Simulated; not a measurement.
## Amorphous Fe$_{40}$B$_{10}$

Preparation: random packing, a CHGNet melt and quench, and a DFT relaxation. The hot cell started wider than the set density and was brought back towards it in steps. It is the lowest in DFT energy of 3 quenches. It is a model cell: composition and starting density were chosen by hand, and all elements were melted together. No dispersion term was used.

The numbers are results of PBE, scalar-relativistic without spin-orbit coupling (plane waves to 420 eV, PAW), not measurements. Geometry, pressure, stress and energy are those of the PBE run. Its sampling: a 2×2×2 Γ-centred mesh; Fermi-Dirac width 0.1 eV; collinear spin, started from moments on atoms; no Hubbard U, moments started parallel, and no other order was tried (at the end a net moment of 82.0 μB, with the moments of all Fe atoms parallel, a ferromagnet). In the spin-polarised cell the level spacing at the Fermi energy can part levels of unlike spin.

The number of atoms in the cell comes out as 50 and the density (volume relaxed, without dispersion) is 7.53 g/cm^3. The volume per atom is 10.33 Å^3 and the pressure on a 2×2×2 Γ-centred mesh is 0.15 GPa. The largest force and stress component on that mesh (the relaxation ran on one k-point at (1/4, 1/4, 1/4)) is 0.20 eV/Å and 0.4 GPa, the level spacing at the Fermi energy on a 2×2×2 Γ-centred mesh (PBE) comes out as within the smearing (under twice its width) and the net moment is 82.04 μB per cell (ferromagnetic).

Cut-offs for bonds: Fe-Fe 3.18 Å, Fe-B 2.64 Å, B-B 2.08 Å.

The mean coordination of Fe is 13.68 (3 with 12, 16 with 13, 15 with 14, 3 with 15, 3 with 16). The mean coordination of B comes out as 8.70 (1 with 7, 2 with 8, 6 with 9, 1 with 10) and the mean Fe-Fe bond comes out as 2.623 Å (spread 0.196 Å, 232 counted). The mean Fe-B bond comes out as 2.187 Å (spread 0.135 Å, 83 counted).

Its density started from a set value of 7.27 g/cm³. Cooling (nominally 260 K/ps over its main leg) ran many orders faster than in experiment, which tends to leave more defects and strain. Values belong to this one cell and scatter from quench to quench. Volume and shape were free in the relaxation. On a 2×2×2 Γ-centred mesh force components of up to 0.20 eV/Å stay, since the relaxation ran on one k-point at (1/4, 1/4, 1/4).
